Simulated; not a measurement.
Starting structure for a constructed model of the (111) surface of fcc Ir, (√3x√3)R30° surface alloy, In on one Ir site of the top plane (bottom of the slab: a bare face, its two planes held).

```yaml
crystal:
  lattice:
    - [4.10580, 2.37048, 0.00000]
    - [-4.10580, 2.37048, 0.00000]
    - [0.00000, 0.00000, 27.50000]
  atoms:
    - { symbol: Ir, position: [0.00000, 0.66667, 0.29679] }
    - { symbol: Ir, position: [0.33333, 0.33333, 0.29679] }
    - { symbol: Ir, position: [0.66667, 0.00000, 0.29679] }
    - { symbol: Ir, position: [0.00000, 0.33333, 0.37806] }
    - { symbol: Ir, position: [0.33333, 0.00000, 0.37806] }
    - { symbol: Ir, position: [0.66667, 0.66667, 0.37806] }
    - { symbol: Ir, position: [0.00000, 0.00000, 0.45933] }
    - { symbol: Ir, position: [0.33333, 0.66667, 0.45933] }
    - { symbol: Ir, position: [0.66667, 0.33333, 0.45933] }
    - { symbol: Ir, position: [0.00000, 0.66667, 0.54060] }
    - { symbol: Ir, position: [0.33333, 0.33333, 0.54060] }
    - { symbol: Ir, position: [0.66667, 0.00000, 0.54060] }
    - { symbol: Ir, position: [0.00000, 0.33333, 0.62187] }
    - { symbol: Ir, position: [0.33333, 0.00000, 0.62187] }
    - { symbol: Ir, position: [0.66667, 0.66667, 0.62187] }
    - { symbol: In, position: [0.00000, 0.00000, 0.70321] }
    - { symbol: Ir, position: [0.33333, 0.66667, 0.70321] }
    - { symbol: Ir, position: [0.66667, 0.33333, 0.70321] }
```

The numbers are results of PBE (plane waves to 420 eV, PAW), not measurements.

Slab: 18 atoms, 11.2 Å thick at the start with caps and adatoms (thin: gaps and levels are the slab's own); k 9x9x1, smearing 0.1 eV, dipole-corrected; 6 atoms held, the rest relaxed; start symmetry kept, larger cells not searched; no spin, no spin-orbit, no U. Held atoms (counted from 1): 1, 2, 3, 4, 5, 6.

Question: Which atoms move most when this structure relaxes, how far, and what energy is gained?

Answer: the energy falls by 0.74 eV. It is one candidate, not shown to be the stable structure of the face. Moves over a fifth of the largest (Å, atoms counted from 1):

```csv
atom,Δx,Δy,Δz
In16,0.00,0.00,0.66
```

Path of the relaxation:

```json
[
 {"step": "1", "E − E_final (eV)": "0.744", "largest force component (eV/Å)": "2.560"},
 {"step": "2", "E − E_final (eV)": "0.318", "largest force component (eV/Å)": "1.236"},
 {"step": "3", "E − E_final (eV)": "0.089", "largest force component (eV/Å)": "0.667"},
 {"step": "4", "E − E_final (eV)": "0.006", "largest force component (eV/Å)": "0.150"},
 {"step": "5", "E − E_final (eV)": "0.001", "largest force component (eV/Å)": "0.066"},
 {"step": "6", "E − E_final (eV)": "0.000", "largest force component (eV/Å)": "0.007"}
]
```
